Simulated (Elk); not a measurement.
A working Elk input for OsAu (Fd-3m, 4 atoms in the cell) (DFT, PBE, all-electron FP-LAPW, Elk's shipped species files, LAPW+lo basis):

```
tasks
  0

xctype
  20

rgkmax
  7.5

gmaxvr
  16.0

nxoapwlo
  1

rmtscf
  0.85

stype
  3

swidth
  0.00367493

scale
  8.311382631

avec
    0.0000000000    0.7071067812    0.7071067812
    0.7071067812    0.0000000000    0.7071067812
    0.7071067812    0.7071067812    0.0000000000

sppath
  'species/'

atoms
  2   : nspecies
  'Os.in'   : spfname
  2   : natoms; atposl, bfcmt below
  0.7500000000  0.7500000000  0.7500000000    0.0 0.0 0.0
  0.5000000000  0.5000000000  0.5000000000    0.0 0.0 0.0
  'Au.in'   : spfname
  2   : natoms; atposl, bfcmt below
  0.0000000000  0.0000000000  0.0000000000    0.0 0.0 0.0
  0.2500000000  0.2500000000  0.2500000000    0.0 0.0 0.0

ngridk
  5 5 5
```

The run converged in 18 iterations: free energy E − TS -1977180.1852 eV; pressure from finite strains at a fixed basis (rough; not comparable with other codes) 4.56 GPa; Fermi level (on the code's own zero) 14.22 eV. Each of these slips is then made, one at a time:

(1)
```diff
-  2   : nspecies
+  3   : nspecies
```

(2)
```diff
+
+mixtype
+  2
```

(3)
```diff
-  0
+  1
```

Question: How does each altered input end?

Answer: 
(1) A species count one higher than the number of species listed. The program stopped with an error.
```
At line 778 of file readinput.f90
Fortran runtime error: End of file

Error termination. Backtrace:
	at ../../../libgfortran/io/list_read.c:2554

┌─────────────────────────────────┐
│ Elk code version 10.2.4 started │
└─────────────────────────────────┘
```

(2) A mixer number that Elk does not define. The program stopped before any SCF iteration, with the message: Error(getmixdata): mixtype not defined : 2.

(3) Task 1 resumes a ground-state run from a saved STATE.OUT, and there is none. The program stopped before any SCF iteration, with the message: Error(readstate): error opening STATE.OUT.

The starting cell was generated: these elements placed on a structure prototype, without a prior relaxation; it need not be a known phase or ordering of this composition. Spin polarisation is off. Values depend on the basis (sphere radii, cutoffs, local orbitals), which need not be converged.

Left out of this page: 3 runs of the series outside the window shown, repeating another row's setting, or not comparable.
